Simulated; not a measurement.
Results of r²SCAN (PAW) for HgO (P3₂21, No. 154, 6 atoms in the cell; start mp-1077107; a measured phase of this formula has another space group).

Settings: plane-wave cutoff 560 eV, 12×12×4 k mesh (along the axes of the cell as run), Fermi–Dirac smearing 0.01 eV, scalar-relativistic PAW data made under PBE.

Cell (relaxed at this level):

HgO is modelled in the trigonal space group P3₂21 (No. 154), Pearson symbol hP6. Lattice parameters: a = b = 3.632 Å, c = 8.818 Å, α = β = 90.00°, γ = 120.00°. Hg on 3a is coordinated by 2 O at 2.032 Å (linear). O on 3b sees 2 Hg at 2.032 Å (bent). (Neighbours: up to the widest gap in distance over summed covalent radii, below 1.35, at either atom; cation-cation and far metal-metal contacts left out.)

**Question.** What does this level give for the band gap and bulk modulus B0?

**Answer.** 
- band gap: 1.74 eV (on the SCF k mesh)
- bulk modulus B0: 34.5 GPa

Note: the relaxation could not lower the start's symmetry, so the cell can be a saddle point above a distorted one; the bulk modulus is −V dP/dV from two relaxed cells at ±2 % in volume.

Spin–orbit coupling is not included.

Cost on a shared machine: very roughly 6 core-minutes.

A start named mp-… is a Materials Project structure, which need not be a measured phase.
